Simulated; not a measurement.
Start of a relaxation of ZrB2(0001), Zr-ended-slab on WS2 (a run towards one local minimum of the spacing) (WS2 trigonal-prismatic (1H); facing atoms over hollows or bridges; layers strained to one cell):

```
CELL_PARAMETERS angstrom
      3.15936     0.00000     0.00000
     -1.57968     2.73608     0.00000
      0.00000     0.00000    30.58000
ATOMIC_POSITIONS crystal
  S  0.66667 0.33333 0.29431
  W  0.33333 0.66667 0.34565
  S  0.66667 0.33333 0.39699
  Zr 0.33333 0.66667 0.47547
  Zr 0.33333 0.66667 0.59058
  Zr 0.33333 0.66667 0.70569
  B  0.66667 0.33333 0.53303
  B  0.00000 0.00000 0.53303
  B  0.66667 0.33333 0.64814
  B  0.00000 0.00000 0.64814
```

All values below come from PBE+D3(BJ) (plane waves to 420 eV, PAW). Scalar-relativistic, without spin–orbit coupling. Its k-point mesh 15×15×1, Fermi–Dirac width 0.05 eV. A dipole correction is on.

Held fixed: the whole cell; x and y of atoms 6, 9 are held; free forces relaxed under 0.012 eV/Å.

Problem. What does it relax into, and how much energy is released?

Solution. The energy falls by 0.523 eV, and the end has space group P3m1, which the start had and the run cannot lower; the largest move of an atom within the cell is 0.451 Å (S3).

```
CELL_PARAMETERS angstrom
      3.15936     0.00000     0.00000
     -1.57968     2.73608     0.00000
      0.00000     0.00000    30.58000
ATOMIC_POSITIONS crystal
  S  0.66667 0.33333 0.30630
  W  0.33333 0.66667 0.35744
  S  0.66667 0.33333 0.41175
  Zr 0.33333 0.66667 0.47169
  Zr 0.33333 0.66667 0.58495
  Zr 0.33333 0.66667 0.69779
  B  0.66667 0.33333 0.52787
  B  0.00000 0.00000 0.52790
  B  0.66667 0.33333 0.64263
  B  0.00000 0.00000 0.64270
```
